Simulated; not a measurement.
Functionals compared on H on the 1x1 (110) surface of bcc W, one in a 2x2 cell, started at the site 'bridge W-W (span 2.8 Å)', in the program (plane waves, PAW). The structure was relaxed with PBE; the other rows are single points on it, each with its references at the same level. Cutoff 420 eV (500 eV for r2SCAN).

Slab: 17 atoms, 6.6 Å thick at the start under the adsorbate (thin: gaps and levels are the slab's own); k 6x6x1, smearing 0.1 eV, dipole-corrected; 8 atoms held, the rest relaxed; start symmetry kept, larger cells not searched; no spin, no spin-orbit, no U, no dispersion correction. At the end it is bonded to 2 W. In PBE this state lies 0.09 eV over the lowest of the starts that converged ('hollow W-W-W'). These notes are the PBE run's. Adsorption energies are against ½ H2(g). A negative adsorption energy means that the adsorbate is more stable on the surface than in its reference.

| functional | adsorption energy (eV) | work function of the top face (eV) | change of the work function (eV) | rough cost of the single point |
|---|---|---|---|---|
| PBE | -0.71 | 4.79 | -0.03 | – |
| RPBE | … | … | … | roughly 4 core-minutes |
| r2SCAN | -0.77 | 4.85 | -0.04 | around 6 core-minutes (rough) |

### Question
Some entries are withheld; supply them.

### Answer

- RPBE, adsorption energy (eV): -0.59
- RPBE, work function of the top face (eV): 4.66
- RPBE, change of the work function (eV): -0.03

The program is a first-principles code.
